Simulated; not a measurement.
## (AlAs)n/(GaP)m (111) superlattices, zinc blende type

Atoms and period relaxed at a fixed in-plane lattice; gaps on the mesh and listed points. Materials are held in the type named, stable or not.

All values below come from PBE (plane waves to 420 eV, PAW). Scalar-relativistic, without spin–orbit coupling; PBE gaps are too small against experiment.

```csv
n/m,in-plane lattice,period (Å),PBE gap (eV)
(1) 4/5,AlAs,28.88,0.83
(2) 1/5,GaAs,(withheld),(withheld)
(3) 4/5,GaAs,28.84,0.79
(4) 8/4,GaAs,38.92,0.82
(5) 4/5,GaP,29.40,1.16
```

Problem. Complete the blanks.

Solution. 
- (2) 1/5, period (Å): 18.94
- (2) 1/5, PBE gap (eV): 0.73
